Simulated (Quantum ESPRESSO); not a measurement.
Output of a Quantum ESPRESSO run (abridged):

```
     G-vector sticks info
     --------------------
     sticks:   dense  smooth     PW     G-vecs:    dense   smooth      PW
     Sum        1253     993    305                28007    20103    3395

     bravais-lattice index     =            7
     lattice parameter (alat)  =       8.3228  a.u.
     unit-cell volume          =     586.7175 (a.u.)^3
     number of atoms/cell      =            4
     number of atomic types    =            2
     number of electrons       =        39.00
     number of Kohn-Sham states=           24
     kinetic-energy cutoff     =      40.0000  Ry
     charge density cutoff     =     200.0000  Ry
     scf convergence threshold =      1.0E-11
     mixing beta               =       0.7000
     number of iterations used =            8  plain     mixing
     Exchange-correlation= SLA  PW   PSX  PSC
                           (   1   4  10   8   0   0   0)

     crystal axes: (cart. coord. in units of alat)
               a(1) = (   0.500000  -0.500000   1.017698 )
               a(2) = (   0.500000   0.500000   1.017698 )
               a(3) = (  -0.500000  -0.500000   1.017698 )

     reciprocal axes: (cart. coord. in units 2 pi/alat)
               b(1) = (  1.000000 -1.000000  0.000000 )
               b(2) = (  0.000000  1.000000  0.491305 )
               b(3) = ( -1.000000  0.000000  0.491305 )

     ./al_pbesol_v1.uspp.F.UPF
     Pseudo is Ultrasoft + core correction, Zval =  3.0
     Using radial grid of  893 points,  3 beta functions with:
     Q(r) pseudized with  8 coefficients,  rinner =    0.900   0.900   0.900
                                                       0.900   0.900

     ./cd_pbesol_v1.uspp.F.UPF
     Pseudo is Ultrasoft + core correction, Zval = 12.0
     Using radial grid of  889 points,  6 beta functions with:
     Q(r) pseudized with  6 coefficients,  rinner =    1.000   1.000   1.000
                                                       1.000   1.000

     atomic species   valence    mass     pseudopotential
     Al                3.00    26.98150     Al( 1.00)
     Cd               12.00   112.41400     Cd( 1.00)

     16 Sym. Ops., with inversion, found

   Cartesian axes

     site n.     atom                  positions (alat units)
         1        Al     tau(   1) = (   0.0000000   0.0000000   0.0000000  )
         2        Cd     tau(   2) = (  -0.5000000   0.0000000   0.5088490  )
         3        Cd     tau(   3) = (   0.0000000   0.5000000   0.5088490  )
         4        Cd     tau(   4) = (   0.0000000   0.0000000   1.0176979  )

     number of k points=    40  Marzari-Vanderbilt smearing, width (Ry)=  0.0147
                       cart. coord. in units 2pi/alat
        k(    1) = (   0.0000000   0.0000000   0.0000000), wk =   0.0058309
        k(    2) = (  -0.1428571   0.0000000   0.0701864), wk =   0.0466472
        k(    3) = (  -0.2857143   0.0000000   0.1403728), wk =   0.0466472
   [... 37 lines left out ...]

     Dense  grid:    28007 G-vectors     FFT dimensions: (  48,  48,  48)

     Smooth grid:    20103 G-vectors     FFT dimensions: (  45,  45,  45)

     Initial potential from superposition of free atoms

     starting charge      37.4975, renormalised to      39.0000

     negative rho (up, down):  7.158E-02 0.000E+00

     Self-consistent Calculation

     iteration #  1     ecut=    40.00 Ry     beta= 0.70
     Davidson diagonalization with overlap
     ethr =  1.00E-02,  avg # of iterations =  2.1

     negative rho (up, down):  6.626E-02 0.000E+00

     total energy              =    -349.81665558 Ry
     estimated scf accuracy    <       0.55737335 Ry

     iteration #  2     ecut=    40.00 Ry     beta= 0.70
     Davidson diagonalization with overlap
     ethr =  1.43E-03,  avg # of iterations =  2.1

     negative rho (up, down):  6.926E-02 0.000E+00

     total energy              =    -350.02986689 Ry
     estimated scf accuracy    <       0.30999030 Ry

     iteration #  3     ecut=    40.00 Ry     beta= 0.70
     Davidson diagonalization with overlap
     ethr =  7.95E-04,  avg # of iterations =  2.0

     negative rho (up, down):  6.981E-02 0.000E+00

     total energy              =    -350.08374805 Ry
     estimated scf accuracy    <       0.00344348 Ry

   [... 6 blocks of this kind left out ...]

     iteration # 10     ecut=    40.00 Ry     beta= 0.70
     Davidson diagonalization with overlap
     ethr =  4.37E-12,  avg # of iterations =  7.6

     negative rho (up, down):  7.034E-02 0.000E+00

     total energy              =    -350.08602877 Ry
     estimated scf accuracy    <          1.3E-09 Ry

     iteration # 11     ecut=    40.00 Ry     beta= 0.70
     Davidson diagonalization with overlap
     ethr =  3.45E-12,  avg # of iterations =  2.0

     negative rho (up, down):  7.034E-02 0.000E+00

     End of self-consistent calculation

          k = 0.0000 0.0000 0.0000 (  2501 PWs)   bands (ev):

     0.4033   0.4782   0.5703   0.8169   0.8342   0.8342   0.8445   0.8445
     0.9767   1.1734   1.2943   1.3801   1.5186   1.5242   1.5242   1.8078
     8.3597   9.8934  10.8605  10.8885  10.8885  11.3353  11.3353  12.0294

          k =-0.1429 0.0000 0.0702 (  2518 PWs)   bands (ev):

     0.4525   0.4990   0.6270   0.7396   0.7538   0.9241   0.9305   0.9741
     1.0484   1.1804   1.2998   1.3706   1.4598   1.4919   1.5113   1.7425
     8.0337   8.7303   9.8635  10.6688  10.8594  11.5291  12.0156  12.7383

   [... 38 blocks of this kind left out ...]

     the Fermi energy is     9.8324 ev

!    total energy              =    -350.08602877 Ry
     estimated scf accuracy    <          2.2E-12 Ry
     smearing contrib. (-TS)   =      -0.00038561 Ry
     internal energy E=F+TS    =    -350.08564316 Ry

     The total energy is F=E-TS. E is the sum of the following terms:
     one-electron contribution =     -80.53482459 Ry
     hartree contribution      =      76.51638011 Ry
     xc contribution           =    -121.19829367 Ry
     ewald contribution        =    -224.86890501 Ry

     convergence has been achieved in  11 iterations

     negative rho (up, down):  7.034E-02 0.000E+00

     Forces acting on atoms (cartesian axes, Ry/au):

     atom    1 type  1   force =     0.00000000    0.00000000    0.00000000
   [... zero for the other atoms too ...]

     Total force =     0.000000     Total SCF correction =     0.000000

     negative rho (up, down):  7.034E-02 0.000E+00
          total   stress  (Ry/bohr**3)                   (kbar)     P=      -42.79
  -0.00028097  -0.00000000  -0.00000000          -41.33       -0.00       -0.00
  -0.00000000  -0.00028097   0.00000000           -0.00      -41.33        0.00
  -0.00000000   0.00000000  -0.00031079           -0.00        0.00      -45.72

   JOB DONE.
```

**Question.** What input produced this log?

**Answer.** Other spellings and defaults could give the same log, and not every line can be read from it. The input that was run (DFT, PBEsol, plane waves, GBRV 1.5 ultrasoft (PBESOL) pseudopotentials):

```fortran
&CONTROL
 calculation = 'scf'
 prefix = 'AlCd3'
 outdir = './tmp/'
 pseudo_dir = './'
 tprnfor = .true.
 tstress = .true.
/
&SYSTEM
 ibrav = 7
 A = 4.404242000
 C = 8.964376000
 nat = 4
 ntyp = 2
 ecutwfc = 40
 ecutrho = 200
 occupations = 'smearing'
 smearing = 'cold'
 degauss = 0.0147
/
&ELECTRONS
 conv_thr = 1.0e-11
/
ATOMIC_SPECIES
Al    26.9815  al_pbesol_v1.uspp.F.UPF
Cd   112.4140  cd_pbesol_v1.uspp.F.UPF
ATOMIC_POSITIONS {crystal}
Al    0.000000000    0.000000000    0.000000000
Cd   -0.500000000    0.250000000    0.750000000
Cd   -0.500000000    0.750000000    0.250000000
Cd    0.000000000    0.500000000    0.500000000
K_POINTS {automatic}
7 7 7  0 0 0
```

The starting cell comes from a database of computed structures (which also holds hypothetical and non-ambient phases and stackings), without a prior relaxation at this level. Its lattice was rescaled by a random factor within 2.5 % of one. With a pressure of about -4 GPa the cell is away from its equilibrium volume at this level.
